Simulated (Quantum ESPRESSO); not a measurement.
Short convergence ladders for the (111) slab of Rh (cut from a parent of space group no. 225; 3 atoms in the cell)

```xyz
3
Lattice="2.7004 0.0000 0.0000 1.3502 2.3386 0.0000 0.0000 0.0000 18.4098" Properties=species:S:1:pos:R:3 pbc="T T T"
Rh     1.3502     0.7795     7.0000
Rh     2.7004     1.5591     9.2049
Rh     0.0000     0.0000    11.4098
```

Base method: PBE, GBRV 1.5 ultrasoft (PBE) pseudopotentials (plane waves; Quantum ESPRESSO).

Base settings: ecutwfc = 40 Ry; ecutrho = 320 Ry; occupations = smearing; smearing = fermi-dirac; degauss = 0.0073499 Ry; mixing_mode = local-TF; potentials = {Rh: rh_pbe_v1.4.uspp.F.UPF}; K_POINTS = automatic 6 6 1 0 0 0; conv_thr = 1e-10 Ry; mixing_beta = 0.4.

The count of work is k-points × plane waves × bands × iterations; it is no time. Core times come from one kind of shared machine, to one figure; runs under 30 s give none.

**The vacuum**

The mesh stays at the base's, so the ladder's end is converged at best in this setting alone.

Only quantities that move along the ladder and can be compared are tabulated.

| vacuum between outermost atoms (Å) | free energy less the last step's (meV/atom) | largest difference of a force vector from the last step's (eV/Å) | count of work / last | core time / last (rough) |
|---|---|---|---|---|
| 3.0 | -355.72 | 1.321 | 0.12 | – |
| 4.0 | -76.16 | 0.438 | 0.16 | – |
| 5.0 | -13.60 | 0.084 | 0.17 | – |
| 6.0 | -2.90 | 0.018 | 0.19 | – |
| 7.0 | -0.87 | 0.004 | 0.21 | – |
| 8.0 | -0.08 | 0.001 | 0.26 | – |
| 10.0 | 0.08 | 0.000 | 0.30 | 0.3 |
| 12.0 | 0.03 | 0.000 | 0.36 | 0.4 |
| 14.0 | 0.14 | 0.000 | 0.41 | 0.5 |
| 17.0 | 0.44 | 0.000 | 0.50 | 0.5 |
| 20.0 | 0.02 | 0.000 | 0.61 | 0.6 |
| 25.0 | 0.27 | 0.000 | 0.77 | 0.7 |
| 30.0 | 0.00 | 0.000 | 1.0 | 1 |

Smallest vacuum between outermost atoms (Å) that holds the free energy within 5 meV/atom of the last step, with all finer ones: 6.0, at 0.19 of the last step's count of work; the step before is off by 14 meV/atom.

Smallest vacuum between outermost atoms (Å) that holds the forces within 0.01 eV/Å of the last step, with all finer ones: 7.0, at 0.21 of the last step's count of work; the step before is off by 0.018 eV/Å.

**The k-point mesh**

Only quantities that move along the ladder and can be compared are tabulated.

| K_POINTS | free energy less the last step's (meV/atom) | largest difference of a force vector from the last step's (eV/Å) | count of work / last | core time / last (rough) |
|---|---|---|---|---|
| automatic 3 3 1 0 0 0 | 659.22 | 0.759 | 0.026 | 0.1 |
| automatic 4 4 1 0 0 0 | -187.04 | 0.005 | 0.029 | 0.10 |
| automatic 5 5 1 0 0 0 | 18.00 | 0.203 | 0.039 | 0.1 |
| automatic 6 6 1 0 0 0 | 19.62 | 0.091 | 0.055 | 0.1 |
| automatic 7 7 1 0 0 0 | -24.25 | 0.048 | 0.059 | 0.1 |
| automatic 9 9 1 0 0 0 | 0.34 | 0.015 | 0.094 | 0.2 |
| automatic 10 10 1 0 0 0 | -2.36 | 0.039 | 0.11 | 0.2 |
| automatic 12 12 1 0 0 0 | 0.46 | 0.008 | 0.15 | 0.2 |
| automatic 14 14 1 0 0 0 | -0.43 | 0.007 | 0.19 | 0.2 |
| automatic 16 16 1 0 0 0 | 0.29 | 0.007 | 0.25 | 0.3 |
| automatic 19 19 1 0 0 0 | 0.24 | 0.004 | 0.31 | 0.3 |
| automatic 22 22 1 0 0 0 | 0.25 | 0.002 | 0.41 | 0.4 |
| automatic 26 26 1 0 0 0 | -0.03 | 0.001 | 0.52 | 0.5 |
| automatic 31 31 1 0 0 0 | 0.01 | 0.000 | 0.75 | 0.6 |
| automatic 36 36 1 0 0 0 | 0.00 | 0.000 | 1.0 | 1 |

Coarsest K_POINTS that holds the free energy within 5 meV/atom of the last step, with all finer ones: automatic 9 9 1 0 0 0, at 0.094 of the last step's count of work and about 0.2 of the last step's time; the step before is off by 24 meV/atom.

Coarsest K_POINTS that holds the forces within 0.01 eV/Å of the last step, with all finer ones: automatic 12 12 1 0 0 0, at 0.15 of the last step's count of work and about 0.2 of the last step's time; the step before is off by 0.039 eV/Å.

**The plane-wave cutoff**

Moved along: ecutrho.

The mesh stays at the base's, so the ladder's end is converged at best in this setting alone.

Only quantities that move along the ladder and can be compared are tabulated.

| ecutwfc | free energy less the last step's (meV/atom) | largest difference of a force vector from the last step's (eV/Å) | count of work / last | core time / last (rough) |
|---|---|---|---|---|
| 20 Ry | 21855.55 | 1.132 | 0.14 | – |
| 24 Ry | 7314.13 | 0.856 | 0.17 | – |
| 28 Ry | 2088.92 | 0.266 | 0.21 | – |
| 34 Ry | 230.50 | 0.028 | 0.28 | 0.3 |
| 40 Ry | 14.34 | 0.004 | 0.35 | 0.4 |
| 48 Ry | 2.86 | 0.001 | 0.47 | 0.5 |
| 60 Ry | 0.73 | 0.000 | 0.65 | 0.7 |
| 80 Ry | 0.00 | 0.000 | 1.0 | 1 |

Coarsest ecutwfc that holds the forces within 0.005 eV/Å of the last step, with all finer ones: 40 Ry, at 0.35 of the last step's count of work and about 0.4 of the last step's time; the step before is off by 0.028 eV/Å.

Coarsest ecutwfc that holds the free energy within 2 meV/atom of the last step, with all finer ones: 60 Ry; the step before is off by 2.9 meV/atom.

On the base run: the starting cell has typed, rounded lattice constants, without a prior relaxation at this level. The slab is cut from that crystal, and its faces are unrelaxed. Its lattice was rescaled by up to half a per cent. Spin polarisation is off. Without a gap this mesh is coarse (it stands for a supercell whose shortest in-plane vector is 16 Å).
